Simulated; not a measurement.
Take AlAs in the zinc blende structure (space group F-43m, No. 216; a = 5.677 Å) as the base.

The other end (x = 1) is GaAs in the zinc blende structure (space group F-43m, No. 216): 22.73 Å³/atom, gap 0.97 eV.

All numbers come from an electronic-structure code, r2SCAN, PAW, cutoff 500 eV, no spin-orbit coupling, earlier PAW set.

Before the change:

The valence-band top at Γ is 0.00, 0.00, 0.00 eV and the volume per atom is 22.86 Å³. The band gap is 1.81 eV.

Modification: Ga replaces 75.0 % of the Al, ordered in a cell of 8 atoms (starting symmetry Cm) and fully relaxed.

Starting cell:

```yaml
crystal:
  lattice:
    - [0.00000, -2.83415, -2.83415]
    - [-2.83415, -2.83415, 5.66831]
    - [-5.66831, 2.83415, -2.83415]
  atoms:
    - { symbol: As, position: [0.31250, 0.62500, 0.43750] }
    - { symbol: As, position: [0.81250, 0.62500, 0.93750] }
    - { symbol: As, position: [0.06250, 0.12500, 0.68750] }
    - { symbol: As, position: [0.56250, 0.12500, 0.18750] }
    - { symbol: Ga, position: [0.00000, 0.00000, 0.00000] }
    - { symbol: Ga, position: [0.50000, 0.00000, 0.50000] }
    - { symbol: Al, position: [0.75000, 0.50000, 0.25000] }
    - { symbol: Ga, position: [0.25000, 0.50000, 0.75000] }
```

Problem. What happens to the valence-band top at Γ?

Solution. The valence-band top at Γ (three highest levels, from the VBM) becomes 0.00, 0.00, -0.01 eV (base: 0.00, 0.00, 0.00 eV).

Problem. What does the calculation give for the volume per atom after the change?

Solution. The volume per atom drops by 0.09 Å³ to 22.77 Å³.

Problem. What happens to the band gap?

Solution. The band gap falls by 0.59 eV (1.81 eV → 1.22 eV).

Problem. What happens to the gap character?

Solution. The gap character (in this cell's own zone, which can be folded) comes out as direct at Γ.

Problem. How does this affect the mean first-shell distances?

Solution. The mean first-shell distances comes out as Al–As 2.454 Å (end compound 2.458 Å), Ga–As 2.455 Å (end compound 2.453 Å).

Each cell is one ordered arrangement of few atoms, which overstates ordering effects compared with a random alloy. Whether these cells are dynamically stable was not tested. Labels are those of the standard path for the cell's own space group.
